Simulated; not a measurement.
Unnamed-code run on InAs (R3m, 2 atoms in the cell): self-consistent single point.

Method of the run: LDA (PW92), PAW files made with PBE (plane waves; the unnamed code).

```
InAs
1.0
    0.00000     3.02091     3.02091
    3.02091     0.00000     3.02091
    3.02091     3.02091     0.00000
In As
1 1
Cartesian
  0.02887   0.02887   0.02887
  1.51046   1.51046   1.51046
```

Reference input (self-consistent single point, DFT, LDA (PW92), plane waves, PAW files made with PBE): basis.ecutwfc = 30.9 Ry; kpoints.mp_grid.grid = 7 7 7; hamiltonian.xc = lda; hamiltonian.pseudopotentials = {kind: paw} (the program's default PAW files); scf.occupations.method = fermi_dirac; scf.occupations.width = 0.0037 Ry. This run's input differs from it in these lines:

Unnamed-code input:
```diff
@@ -11,3 +11,3 @@
 kpoints:
-  mp_grid: { grid: [7, 7, 7] }
+  mp_grid: { grid: [9, 9, 9] }
 hamiltonian:
@@ -16,3 +16,3 @@
 scf:
-  occupations: { method: fermi_dirac, width: 0.0037 Ry }
+  occupations: { method: tetrahedron }
 output:
```

The program printed (abridged):

```
SCF iter   1: F=—  HF=-10231.415764 eV  |F-HF|=—  |Δ(HF+E_count)|=         —  Δρ=2.78e-2  dr2=3.78e-1  ethr=3.10e-3  ⟨swp⟩=6.0  Hψ=7654  notcnv=0
all-band conjugate gradients solve this SCF's bands
preconditioner: auto → Kerker (q_TF=auto, 2.437 Å⁻¹)
SCF iter   2: F=—  HF=-10231.341908 eV  |F-HF|=—  |Δ(HF+E_count)|=   7.39e-2  Δρ=1.77e-2  dr2=1.72e-1  ethr=1.35e-3  ⟨swp⟩=2.0  Hψ=2546  notcnv=0
SCF iter   3: F=—  HF=-10231.290990 eV  |F-HF|=—  |Δ(HF+E_count)|=   5.09e-2  Δρ=3.23e-3  dr2=1.10e-2  ethr=6.15e-4  ⟨swp⟩=2.9  Hψ=2196  notcnv=0
   [... lines left out ...]
SCF iter   7: F=—  HF=-10231.289944 eV  |F-HF|=—  |Δ(HF+E_count)|=   9.89e-6  Δρ=5.07e-5  dr2=1.21e-6  ethr=8.44e-8  ⟨swp⟩=2.0  Hψ=3061  notcnv=0
SCF iter   8: F=-10231.289945 eV  HF=-10231.289945 eV  |F-HF|=3.58e-9  |Δ(HF+E_count)|=   1.01e-6  Δρ=7.20e-6  dr2=3.34e-8  ethr=3.57e-10  ⟨swp⟩=3.0  Hψ=6447  notcnv=0
the band table was not solved further: it holds the bands as the self-consistency loop left them (on a frozen-density pass, as that pass's own solve left …
SCF 1 converged in 8 iterations: F = -10231.289945 eV  dr2 = 3.34e-8
Stability not checked (fill_not_monotonic)
Free energy (F): -10231.289945 eV
Internal energy: -10231.289945 eV  (E = F + TS)
E sigma→0 (E₀):  -10231.289945 eV
Fermi energy:    7.451534 eV
--- Forces (eV/Å), atoms counted from 1 ---
  atom   1  In    -0.23593627    -0.23593627    -0.23593627
  atom   2  As     0.23593573     0.23593573     0.23593573
--- Stress (GPa, compression-positive) ---
       -0.405470       0.692523       0.692523
        0.692523      -0.405470       0.692523
        0.692523       0.692523      -0.405470
  P = ⅓ Tr σ = -0.4055 GPa (-4.055 kbar)
  The stress holds the Pulay correction. Without it, at fixed plane waves, as pw.x and ABINIT print it: P = -0.4279 GPa
```

The run converged in 8 iterations. Against the reference run the free energy drops by 3.3 meV/atom, the pressure hardly changes (-0.38 to -0.41 GPa) and the largest force hardly changes (0.407 to 0.409 eV/Å).

The starting cell has typed, rounded lattice constants, without a prior relaxation at this level. Its lattice was rescaled by up to half a per cent. One atom was moved a little off its site on purpose. The unnamed code's pressure includes its estimate of the finite-basis (Pulay) stress. The run gives no clean gap (the highest filled and lowest empty bands touch at Γ, at the Fermi energy), which alone does not show that the compound is a metal.
